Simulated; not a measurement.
TeO2 (P4₁2₁2, No. 92), treated with PBE0 (plane waves, PAW).

Run with plane-wave cutoff 500 eV, 4×4×4 k mesh, gaussian smearing 0.02 eV, scalar-relativistic PAW data made under PBE.

Cell (relaxed with r²SCAN):

```
CELL_PARAMETERS angstrom
      4.84413     0.00000     0.00000
      0.00000     4.84413     0.00000
      0.00000     0.00000     7.70766
ATOMIC_POSITIONS crystal
  Te 0.02996 0.02996 0.00000
  Te 0.47004 0.52996 0.25000
  Te 0.97004 0.97004 0.50000
  Te 0.52996 0.47004 0.75000
  O  0.13873 0.26213 0.18385
  O  0.23787 0.63873 0.43385
  O  0.86127 0.73787 0.68385
  O  0.76213 0.36127 0.93385
  O  0.63873 0.23787 0.56615
  O  0.73787 0.86127 0.31615
  O  0.36127 0.76213 0.06615
  O  0.26213 0.13873 0.81615
```

Question: What does this level give for the band gap?

Answer: 
- band gap: 4.91 eV (on the SCF k mesh)

Note: cell and atoms aren't relaxed at this level (largest force component 0.33 eV/Å, pressure -1.6 GPa).

Spin–orbit coupling is not included.

Computed values are for the static lattice.
